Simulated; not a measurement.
Structure of silicon, Li on a Si site (periodic cell): The frame is taken from a snapshot of dynamics held at 100 K (mean kinetic temperature of the stretch 98 K), run with the CHGNet potential and a short-range wall. The name is that of the starting crystal, which the dynamics can distort; the cell is held at a set size, which can lie a per cent or two off the relaxed lattice, and any defect was built in by hand and is neutral. The stretch lasted under a few ps.

```yaml
crystal:
  lattice:
    - [10.89915, 0.00000, 0.00000]
    - [0.00000, 10.89915, 0.00000]
    - [0.00000, 0.00000, 10.89915]
  atoms:
    - { symbol: Si, position: [0.99465, 0.99660, 0.24710] }
    - { symbol: Si, position: [0.12602, 0.37095, 0.12931] }
    - { symbol: Si, position: [0.00358, 0.25403, 0.00093] }
    - { symbol: Si, position: [0.12320, 0.11565, 0.37524] }
    - { symbol: Si, position: [0.26141, 0.00429, 0.00341] }
    - { symbol: Si, position: [0.37025, 0.36960, 0.38229] }
    - { symbol: Si, position: [0.25156, 0.24030, 0.25447] }
    - { symbol: Si, position: [0.37777, 0.12712, 0.12491] }
    - { symbol: Si, position: [0.99883, 0.00854, 0.74768] }
    - { symbol: Si, position: [0.12170, 0.37237, 0.62567] }
    - { symbol: Si, position: [0.00424, 0.24510, 0.49691] }
    - { symbol: Si, position: [0.13303, 0.12441, 0.87936] }
    - { symbol: Si, position: [0.24599, 0.99343, 0.49608] }
    - { symbol: Si, position: [0.37564, 0.37137, 0.87387] }
    - { symbol: Si, position: [0.24645, 0.24570, 0.74365] }
    - { symbol: Si, position: [0.36890, 0.11691, 0.62376] }
    - { symbol: Si, position: [0.99942, 0.50965, 0.25328] }
    - { symbol: Si, position: [0.13446, 0.87683, 0.12567] }
    - { symbol: Si, position: [0.00477, 0.75743, 0.99824] }
    - { symbol: Si, position: [0.12374, 0.62348, 0.37990] }
    - { symbol: Si, position: [0.24260, 0.49231, 0.99167] }
    - { symbol: Si, position: [0.37781, 0.87588, 0.37613] }
    - { symbol: Si, position: [0.24363, 0.75634, 0.25900] }
    - { symbol: Li, position: [0.37975, 0.62370, 0.12604] }
    - { symbol: Si, position: [0.99504, 0.49786, 0.74923] }
    - { symbol: Si, position: [0.12246, 0.87288, 0.62605] }
    - { symbol: Si, position: [0.99991, 0.75166, 0.50000] }
    - { symbol: Si, position: [0.12146, 0.62578, 0.87090] }
    - { symbol: Si, position: [0.24528, 0.49262, 0.49905] }
    - { symbol: Si, position: [0.37433, 0.87016, 0.87205] }
    - { symbol: Si, position: [0.25130, 0.74225, 0.74947] }
    - { symbol: Si, position: [0.37472, 0.62426, 0.62216] }
    - { symbol: Si, position: [0.49975, 0.00395, 0.24951] }
    - { symbol: Si, position: [0.62247, 0.37630, 0.12721] }
    - { symbol: Si, position: [0.50167, 0.25033, 0.99916] }
    - { symbol: Si, position: [0.62629, 0.12216, 0.37802] }
    - { symbol: Si, position: [0.75017, 0.00187, 0.99808] }
    - { symbol: Si, position: [0.87526, 0.37738, 0.37308] }
    - { symbol: Si, position: [0.74967, 0.24116, 0.24887] }
    - { symbol: Si, position: [0.87399, 0.12826, 0.12823] }
    - { symbol: Si, position: [0.50034, 0.99680, 0.74856] }
    - { symbol: Si, position: [0.62040, 0.37531, 0.62853] }
    - { symbol: Si, position: [0.49722, 0.24713, 0.50751] }
    - { symbol: Si, position: [0.62112, 0.12666, 0.87307] }
    - { symbol: Si, position: [0.75718, 0.00034, 0.50594] }
    - { symbol: Si, position: [0.87446, 0.37741, 0.87733] }
    - { symbol: Si, position: [0.75247, 0.25532, 0.74666] }
    - { symbol: Si, position: [0.87427, 0.12958, 0.62320] }
    - { symbol: Si, position: [0.50170, 0.48930, 0.26121] }
    - { symbol: Si, position: [0.62927, 0.87497, 0.11917] }
    - { symbol: Si, position: [0.51237, 0.75966, 0.98883] }
    - { symbol: Si, position: [0.62401, 0.62593, 0.37411] }
    - { symbol: Si, position: [0.74669, 0.50472, 0.99803] }
    - { symbol: Si, position: [0.87106, 0.88119, 0.37442] }
    - { symbol: Si, position: [0.74954, 0.75385, 0.24939] }
    - { symbol: Si, position: [0.87498, 0.62875, 0.12179] }
    - { symbol: Si, position: [0.49390, 0.50067, 0.75343] }
    - { symbol: Si, position: [0.62128, 0.87886, 0.62699] }
    - { symbol: Si, position: [0.50372, 0.74963, 0.50035] }
    - { symbol: Si, position: [0.63176, 0.62735, 0.86858] }
    - { symbol: Si, position: [0.74814, 0.49979, 0.50169] }
    - { symbol: Si, position: [0.87437, 0.88248, 0.87140] }
    - { symbol: Si, position: [0.75623, 0.75606, 0.74927] }
    - { symbol: Si, position: [0.87447, 0.62656, 0.62432] }
```

Calculation: PBE, scalar-relativistic without spin-orbit coupling (plane waves to 420 eV, PAW). Sampling: a 2×2×2 Γ-centred mesh; Fermi-Dirac width 0.02 eV; collinear spin, started from a total moment of 1 μB (the moments died out).

Task: What static pressure (without the ions' kinetic part) does the frame have on this sampling and cutoff?

Result: 1.49 GPa

Task: Predict the force on each atom.

Result: 
```tsv
atom	Fx	Fy	Fz
Si1	0.62	0.27	-0.22
Si2	0.13	0.72	0.41
Si3	-0.33	-0.57	-0.01
Si4	-0.13	0.14	-0.47
Si5	-0.59	-0.88	-0.54
Si6	0.50	-0.33	-0.49
Si7	-0.36	0.61	-0.13
Si8	0.47	0.34	0.28
Si9	0.56	-0.40	0.34
Si10	-0.19	0.02	0.02
Si11	-0.49	0.63	-0.16
Si12	-0.73	0.16	-0.16
Si13	0.23	-0.07	0.56
Si14	-0.62	-0.09	-0.04
Si15	0.55	0.22	0.58
Si16	0.29	0.11	-0.07
Si17	-0.05	-0.98	-0.70
Si18	-0.62	0.22	-0.10
Si19	-0.31	-0.14	-0.08
Si20	0.27	0.51	-0.14
Si21	-0.03	0.01	0.23
Si22	0.07	-0.23	-0.28
Si23	0.39	-0.45	0.15
Li24	-0.03	0.12	-0.14
Si25	0.23	0.31	-0.15
Si26	0.22	0.09	0.32
Si27	-0.45	0.00	-0.14
Si28	0.00	-0.44	0.42
Si29	0.20	0.73	0.51
Si30	0.12	0.34	0.18
Si31	-0.35	0.70	-0.25
Si32	-0.05	-0.41	-0.28
Si33	0.48	-0.72	-0.13
Si34	0.41	-0.17	-0.05
Si35	-0.13	0.28	0.17
Si36	-0.15	0.19	0.36
Si37	0.11	0.59	0.02
Si38	-0.10	-0.43	0.04
Si39	-0.30	1.38	0.55
Si40	0.52	-0.50	-1.11
Si41	-0.73	0.59	0.38
Si42	0.04	0.39	-0.19
Si43	0.14	-0.34	-0.34
Si44	0.66	-0.13	-0.22
Si45	-1.19	0.04	-0.27
Si46	-0.06	-0.16	0.15
Si47	-0.45	-0.34	0.59
Si48	0.39	0.29	0.17
Si49	-0.14	0.20	0.01
Si50	-0.48	0.50	0.74
Si51	-0.26	-0.63	-0.02
Si52	0.24	-0.24	-0.14
Si53	0.21	-0.43	0.49
Si54	0.47	-1.00	0.14
Si55	-0.05	-0.35	-0.04
Si56	0.19	0.32	0.06
Si57	0.67	0.22	-0.24
Si58	1.00	-0.63	-0.36
Si59	-0.35	0.14	0.01
Si60	-0.68	0.12	0.00
Si61	-0.05	-0.05	-0.05
Si62	0.59	-0.12	0.42
Si63	-0.49	-0.21	-0.43
Si64	0.00	-0.05	-0.14
```
(forces in eV/Å)
